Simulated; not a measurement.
## Uncharged defects in W (bcc): r2SCAN from PBE

Each row is the formation energy of a neutral defect against the perfect crystal and the reservoirs named with it. Values in eV. V_X is an empty X site, X_Y an X atom on a Y site, X_i an atom off the sites. Rows that turn metallic or change their spin order or moment between the two levels are left out.

Plane-wave PAW calculations with the program, its default PAW set, cutoff 420 eV, 500 eV for r2SCAN. The structures are at rest with PBE, within the held lattices; other levels are single points on them. Neutral cells; Fermi-Dirac smearing of at most 0.10 eV in the solids, energies taken to zero width. The lattices are those relaxed with PBE, so at other levels the solids can be strained, which adds to the spread. A dispersion term (D3(BJ), or D4 for r2SCAN) was computed beside these levels and is taken off wherever the name lacks it. Static lattices, no vibrational contributions. Spin-orbit coupling is left out. No Hubbard U is applied. Values are for these cell sizes.
- Mesh and cell size may move defect energies by 0.1 eV or more (row 1; row 2; row 3; row 4; row 5; row 6; row 7).
- The cell is small for its defects, so this is an ordered compound on the host's lattice rather than an isolated defect (row 8).
- A cell is symmetric and got no random move, so less symmetric positions weren't tried (all rows).
- A relaxation starts from a structure prepared with the learned potential CHGNet (row 1; row 2; row 3; row 4; row 5; row 6; row 7).
- A relaxation runs on a coarser mesh than the energies (row 1; row 2; row 3; row 4; row 5; row 6; row 7).

| system | spin state with PBE | PBE | r2SCAN |
|---|---|---|---|
| 1. Cl_W (64 sites; Cl2 (gas)) | solids without spin | 4.14 | 4.49 |
| 2. Ta_W (64 sites; Ta (bcc)) | solids without spin | -0.47 | -0.55 |
| 3. Ti_W (64 sites; Ti (hcp)) | solids without spin | -0.81 | -0.80 |
| 4. Hf_W (64 sites; Hf (hcp)) | solids without spin | -0.17 | -0.24 |
| 5. F_i (64 sites; F_i amid 4 W; F2 (gas)) | solids without spin | 3.02 | 2.55 |
| 6. Ru_W (64 sites; Ru (hcp)) | solids without spin | 0.81 | ? |
| 7. Au_W (64 sites; Au (fcc)) | solids without spin | 1.98 | 2.08 |
| 8. 2 O_i (16 sites; O_i amid 4 W; O_i amid 4 W; 4.5 Å apart; O2 (gas)) | solids without spin | 2.11 | 1.56 |

Question: What does a linear fit of the r2SCAN value to the PBE value predict for the withheld row, and how well does it hold?

Answer: With x = the PBE value and y = the r2SCAN value, the seven complete rows give Σx = 9.80, Σy = 9.09, Σx² = 35.5384, Σxy = 34.6469. The slope is b = (nΣxy − ΣxΣy)/(nΣx² − (Σx)²) = 1.005 and the intercept a = (Σy − bΣx)/n = -0.108 eV. The fitted rows themselves scatter about the line by 0.29 eV (root mean square; median size 0.20), most for row 8 (-0.45). For row 6, x = 0.81 gives y = -0.108 + (1.005) × (0.81) = 0.71 eV. The run itself gives 0.91 eV, so the line misses by 0.20 eV.
